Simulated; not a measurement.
Response to strain in ZrSe2

Start from ZrSe$_{2}$ in the CdI2 type structure (space group P-3m1, No. 164; a = 3.6598 Å, c = 5.8412 Å; layered, stacked along the Cartesian z axis; relaxed with 0.1 eV smearing). Axes: x lies along a and z along c of the hexagonal cell.

Strains are applied to the cell with all other cell strains held at zero, and any free atomic positions relax.

Computed with PBEsol-D3(BJ), spin-orbit coupling left out. At this level the unstrained crystal is a semimetal with overlapping bands, whereas real ZrSe$_{2}$ is a semiconductor with longer a and c, so the energies belong to this over-contracted state.

Candidates:
(a) uniaxial strain ε_zz = −1.00 %
(b) uniaxial strain ε_zz = −1.50 %
(c) uniaxial strain ε_zz = −2.00 %

Notes on the quantities. energy relative to the base: free energy F.

Problem. Estimate the energy relative to the base for each strain, in meV/atom.

Solution. (c) uniaxial strain ε_zz = −2.00 % (+2.6 meV/atom), (b) uniaxial strain ε_zz = −1.50 % (+1.4 meV/atom), (a) uniaxial strain ε_zz = −1.00 % (+0.6 meV/atom)

No phonon test of stability was made. All final runs are without spin polarisation.
